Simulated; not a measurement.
**A self-consistent single point of the (001) slab of Zr (cut from a parent of space group no. 194; 4 atoms in the cell) with the unnamed code**

Level of theory: PBE (plane waves, PAW; the unnamed code).

Input:

Unnamed-code input:
```yaml
# Zr
crystal:
  lattice:
    - [3.24615000, 0.00000000, 0.00000000]
    - [-1.62307500, 2.81124800, 0.00000000]
    - [0.00000000, 0.00000000, 21.76361600]
  atoms:
    - { symbol: Zr, position_ang: [1.62307662, 0.93708173, 7.00000592] }
    - { symbol: Zr, position_ang: [-0.00000162, 1.87416627, 9.58780868] }
    - { symbol: Zr, position_ang: [1.62307662, 0.93708173, 12.17572026] }
    - { symbol: Zr, position_ang: [-0.00000162, 1.87416627, 14.76361008] }
basis:
  ecutwfc: 420.0
kpoints:
  mp_grid:
    grid: [11, 11, 1]
hamiltonian:
  xc: pbe
  pseudopotentials:
    kind: paw
scf:
  occupations:
    method: gaussian
    width: 0.1
output:
  forces: true
  eigenvalues: true
  stress: true
```

Output (repeated stretches shortened):

```
WARN the atoms were moved onto the symmetric positions of the space group found under crystal.symmetry.tolerance 1.0e-5 (fractional …
WARN dft: RAYON_NUM_THREADS=1 ignored (pool sized by the plan → 1); use --threads N
Pseudopotentials: kind: paw
Pseudopotential: Zr, paw, valence charge 12
Crystal: 4 atoms, lattice volume = 198.609 Å³
Basis set: ecut = 420 eV, 3973 PW (Γ), exchange–correlation on 48×48×300 points (8 copies of the dense FFT grid, shifted against one another)
Bands: 29, of which v1, the nominal top of the filled ones, is band 24 counted from 1 (23 counted from 0)
Symmetry: 12 space group operations
Space group: P-3m1 (ITA 164), of the structure as read, at distance tolerance 5.8e-5 Å
k-points: 16 of 121
Initial density: superposition of atomic densities (neutral atoms: chi_scale 0, normalization atom), corrected by the library's trained network
Initial wavefunctions: pseudopotential atomic-orbital guess
Eigensolver: davidson
Functional: x = pbe(κ = 0.804, μ = 0.2195149727645171), c = pbe(β = 0.06672455060314922)
SCF iter   1: F=—  HF=-16733.413152 eV  |F-HF|=—  |Δ(HF+E_count)|=         —  Δρ=4.79e-3  dr2=3.47e-1  ethr=1.77e-3  ⟨swp⟩=6.2  Hψ=2043  notcnv=0
all-band conjugate gradients solve this SCF's bands
preconditioner: auto → LDOS
SCF iter   2: F=—  HF=-16733.407653 eV  |F-HF|=—  |Δ(HF+E_count)|=   5.50e-3  Δρ=1.43e-3  dr2=7.14e-3  ethr=7.23e-4  ⟨swp⟩=1.2  Hψ=599  notcnv=0
SCF iter   3: F=—  HF=-16733.408103 eV  |F-HF|=—  |Δ(HF+E_count)|=   4.50e-4  Δρ=4.32e-4  dr2=2.31e-3  ethr=1.49e-5  ⟨swp⟩=2.8  Hψ=759  notcnv=0
SCF iter   4: F=—  HF=-16733.408185 eV  |F-HF|=—  |Δ(HF+E_count)|=   8.19e-5  Δρ=1.74e-4  dr2=1.61e-4  ethr=4.82e-6  ⟨swp⟩=1.9  Hψ=570  notcnv=0
SCF iter   5: F=—  HF=-16733.408198 eV  |F-HF|=—  |Δ(HF+E_count)|=   1.28e-5  Δρ=5.59e-5  dr2=7.98e-6  ethr=3.36e-7  ⟨swp⟩=2.4  Hψ=676  notcnv=0
SCF iter   6: F=—  HF=-16733.408073 eV  |F-HF|=—  |Δ(HF+E_count)|=   1.24e-4  Δρ=2.07e-5  dr2=1.34e-6  ethr=1.66e-8  ⟨swp⟩=2.3  Hψ=776  notcnv=0
SCF iter   7: F=—  HF=-16733.408074 eV  |F-HF|=—  |Δ(HF+E_count)|=   7.47e-7  Δρ=6.93e-6  dr2=1.34e-7  ethr=2.79e-9  ⟨swp⟩=2.0  Hψ=711  notcnv=0
SCF iter   8: F=-16733.408074 eV  HF=-16733.408074 eV  |F-HF|=6.37e-9  |Δ(HF+E_count)|=   3.46e-8  Δρ=1.95e-6  dr2=8.72e-9  ethr=2.08e-10  ⟨swp⟩=6.9  Hψ=1986  notcnv=0
SCF 1 converged in 8 iterations: F = -16733.408074 eV  dr2 = 8.72e-9
SCF converged after 8 iterations
Free energy (F): -16733.408074 eV
Harris-Foulkes:  -16733.408074 eV  (|F-HF|=6.37e-9)
Internal energy: -16733.369380 eV  (E = F + TS)
E sigma→0 (E₀):  -16733.388727 eV
Entropy (-TS):   -0.038695 eV (-9.674 meV/atom)
Fermi energy:    4.495356 eV
--- Per-component energies (eV) ---
  E_band       = -842.655772
  E_kinetic    = 1323.699927
  E_local      = -26170.357695  (includes V_loc(G=0)·N_el)
  E_nonlocal   = 323.266140
  E_hartree    = 12380.234162
  E_xc         = -642.004543
  E_vxc        = -757.475649  (∫ρ·V_xc dr)
  E_paw        = -11816.487920  (= ΣΔE_a)
  E_vpaw       = -322.247824  (= ΣTr[D̂ρ^β])
  E_aug_tail   = 0.000098  (compensation charges beyond the density's cutoff)
  E_ewald      = 7868.280451
  E_smearing   = -0.038695  (= −TS)
  E_closure    = -0.000000  (closes the sum)
  Σ components = -16733.408074   (vs F -16733.408074, Δ=0.00e0)
--- Forces (eV/Å), atoms counted from 1 ---
  atom   1  Zr     0.00000000     0.00000000     0.54174281
  atom   2  Zr     0.00000000    -0.00000000    -0.67857067
  atom   3  Zr    -0.00000000     0.00000000     0.67857067
  atom   4  Zr     0.00000000    -0.00000000    -0.54174281
  max |Σ_I F_I| component: 9.25e-18 eV/Å
--- Stress (GPa, compression-positive) ---
       -2.194082      -0.000000       0.000000
        0.000000      -2.194082      -0.000000
        0.000000      -0.000000      -1.976254
  P = ⅓ Tr σ = -2.1215 GPa (-21.215 kbar)
  The stress holds the Pulay correction. Without it, at fixed plane waves, as pw.x and ABINIT print it: P = -2.1296 GPa
--- Band table (eV; the first three rows and the last of 16) ---
  k-point 0: bands = ["-44.5376", "-44.5370", "-44.1969", "-44.1245", "-22.8176", "-22.7329", "-22.3249", "-22.1729", "-22.1729", "-22.1722", "-22.1722", "-21.9280", "-21.8798", "-21.8798", "-21.8129", "-21.8129", "-0.6918", "0.1543", "1.0617", [...]
  k-point 1: bands = ["-44.5312", "-44.5307", "-44.1896", "-44.1197", "-22.8008", "-22.7246", "-22.3372", "-22.2295", "-22.2121", "-22.1855", "-22.1847", "-21.9600", "-21.8990", "-21.8940", "-21.8606", "-21.8220", "-0.4701", "0.3686", "1.2821", [...]
  k-point 2: bands = ["-44.5139", "-44.5135", "-44.1696", "-44.1072", "-22.7556", "-22.7041", "-22.4169", "-22.3747", "-22.2786", "-22.2193", "-22.2180", "-22.0820", "-21.9780", "-21.9312", "-21.9152", "-21.8474", "0.1384", "0.9350", "1.8465", [...]
  k-point 15: bands = ["-44.4468", "-44.4468", "-44.0789", "-44.0715", "-22.7060", "-22.7006", "-22.6375", "-22.6147", "-22.5732", "-22.5722", "-22.3702", "-22.3361", "-22.2749", "-22.1854", "-22.0306", "-22.0093", "2.6960", "2.8850", "3.2200", [...]
```

The run converged in 8 iterations.

The starting cell has typed, rounded lattice constants, without a prior relaxation at this level. The slab is cut from that crystal, and its faces are unrelaxed. Its lattice was rescaled by up to half a per cent.
